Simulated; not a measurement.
Starting structure for Y on a Ga site (surface) in a 2x2 cell of the 1x1 (10-10) surface of wurtzite GaN (cut with top plane Ga + N).

Host crystal: wurtzite GaN, with a band gap (PBE, scalar-relativistic without spin-orbit coupling).

```xyz
64
Lattice="6.4370 0.0000 0.0000 0.0000 10.4862 0.0000 0.0000 0.0000 28.5000" Properties=species:S:1:pos:R:3 pbc="T T T"
Ga     1.6092     5.3905     9.8846
Ga     1.6092    10.6336     9.8846
Ga     4.8277     5.3905     9.8846
Ga     4.8277    10.6336     9.8846
N      1.6092     1.9573     9.6229
N      1.6092     7.2004     9.6229
N      4.8277     1.9573     9.6229
N      4.8277     7.2004     9.6229
Ga     0.0000     2.5832    10.4285
Ga     0.0000     7.8263    10.4285
Ga     3.2185     2.5832    10.4285
Ga     3.2185     7.8263    10.4285
N      0.0000     4.5528    10.5107
N      0.0000     9.7959    10.5107
N      3.2185     4.5528    10.5107
N      3.2185     9.7959    10.5107
Ga     0.0000     5.2433    12.4420
Ga     0.0000    10.4864    12.4420
Ga     3.2185     5.2433    12.4420
Ga     3.2185    10.4864    12.4420
N      0.0000     1.9626    12.3899
N      0.0000     7.2057    12.3899
N      3.2185     1.9626    12.3899
N      3.2185     7.2057    12.3899
Ga     1.6092     2.5945    13.2937
Ga     1.6092     7.8376    13.2937
Ga     4.8277     2.5945    13.2937
Ga     4.8277     7.8376    13.2937
N      1.6092     4.5739    13.3201
N      1.6092     9.8170    13.3201
N      4.8277     4.5739    13.3201
N      4.8277     9.8170    13.3201
Ga     1.6092     5.2160    15.2063
Ga     1.6092    10.4591    15.2063
Ga     4.8277     5.2160    15.2063
Ga     4.8277    10.4591    15.2063
N      1.6092     1.9523    15.1799
N      1.6092     7.1954    15.1799
N      4.8277     1.9523    15.1799
N      4.8277     7.1954    15.1799
Ga     0.0000     2.6217    16.0580
Ga     0.0000     7.8648    16.0580
Ga     3.2185     2.6217    16.0580
Ga     3.2185     7.8648    16.0580
N      0.0000     4.5842    16.1101
N      0.0000     9.8273    16.1101
N      3.2185     4.5842    16.1101
N      3.2185     9.8273    16.1101
Ga     0.0000     5.2047    18.0715
Ga     0.0000    10.4478    18.0715
Ga     3.2185     5.2047    18.0715
Ga     3.2185    10.4478    18.0715
N      0.0000     1.9312    17.9893
N      0.0000     7.1743    17.9893
N      3.2185     1.9312    17.9893
N      3.2185     7.1743    17.9893
Y      1.6092     2.7690    18.6154
Ga     1.6092     8.0121    18.6154
Ga     4.8277     2.7690    18.6154
Ga     4.8277     8.0121    18.6154
N      1.6092     4.5788    18.8771
N      1.6092     9.8219    18.8771
N      4.8277     4.5788    18.8771
N      4.8277     9.8219    18.8771
```

Computed with PBE (plane waves to 420 eV, PAW).

Set-up: 64 atoms, 9.3 Å thick at the start (thin: gaps and levels are the slab's own); mesh 3x2x1; 0.01 eV smearing; dipole correction on; 16 atoms held, the rest relaxed; held to the start's symmetry, so lower structures may exist; no spin, no spin-orbit, no U. Held atoms (counted from 1): 1, 2, 3, 4, 5, 6, 7, 8, 9, 10, 11, 12, 13, 14, 15, 16.

### Question
Which atoms move most when this structure relaxes, how far, and what energy is gained?

### Answer
the energy falls by 3.84 eV. Moves over a fifth of the largest (Å, atoms counted from 1):

```
atom    Δx     Δy    Δz
----  ----  -----  ----
Y57   0.00  -0.29  0.72
```

Path of the relaxation:

```
step  E − E_final (eV)
----  ----------------
1                3.835
2                1.318
3                0.530
4                0.160
5                0.019
6                0.006
7                0.000
8                0.000
```
